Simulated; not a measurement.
## The (100) surface of silicon, 2 pairs of surface atoms bonded, Ge on one of 4 surface atoms, no caps (bottom of the slab: built like the top, H on every dangling bond, free)

Method: PBE (plane waves to 420 eV, PAW).

Set-up: 44 atoms, 14.0 Å thick at the start with caps and adatoms; mesh 4x4x1; 0.025 eV smearing; dipole correction on; 8 atoms held, the rest relaxed; start symmetry kept, larger cells not searched; no spin, no spin-orbit, no U. In PBE it is, or lies within 0.01 eV a 1x1 cell of, the lowest of the 3 structures of its composition computed so far; subsurface sites and larger cells were not tried.

- gap of the slab on its k-mesh: 0.29 eV
- highest filled level below the top vacuum level: 5.00 eV
- energy released by relaxation: 2.24 eV
- cost: roughly 30 core-minutes
